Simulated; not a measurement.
## Step by step: formation energy of SnC8 (P6/mmm) from the elements

We look at the formation energy of SnC8 (P6/mmm) from the elements. Reaction: Sn (white tin) + 8 C (graphite) → SnC8 (P6/mmm). The sign is products less reactants. The value is per atom of the solid.

SnC8 (P6/mmm), 9 atoms in the cell; this is a structure built by hand that this text hasn't matched to a measured one. Conventional cell: a = 4.9268 Å, b = 4.9268 Å, c = 6.1010 Å, α = 90.00°, β = 90.00°, γ = 120.00°.

Setting: static, neutral cells (PAW) whose structures rest at the PBE+D3(BJ) level. The program runs with its default PAW set. Other levels take these structures. The lattices are those relaxed with PBE+D3(BJ), so at other levels the solids can be strained, which adds to the spread. A D4 dispersion term was computed beside r2SCAN and is taken off here; PBEsol was run without one. The runs are scalar-relativistic, without spin-orbit coupling.

Total energies of the cells in eV, at zero smearing width. They compare only within one column; the weights balance every element.

| cell | atoms | weight | r2SCAN | PBEsol |
|---|---|---|---|---|
| SnC8 (P6/mmm) | 9 | +2 | -8049.13528 | -7920.65466 |
| Sn (white tin) | 2 | −1 | -12077.02965 | -11899.56239 |
| C (graphite) | 4 | −4 | -1006.66207 | -986.75221 |

r2SCAN: 2 × (-8049.13528) − (-12077.02965) − 4 × (-1006.66207) = 5.407 eV; dividing by 18 atoms gives 0.30 eV/atom.

PBEsol: 2 × (-7920.65466) − (-11899.56239) − 4 × (-986.75221) = 5.262 eV; dividing by 18 atoms gives 0.29 eV/atom.

What follows from the r2SCAN value: A formula unit of SnC8 has 9 atoms, so it forms with 0.3004 × 9 = 2.704 eV, or 260.9 kJ/mol at 96.485 kJ/mol per eV.
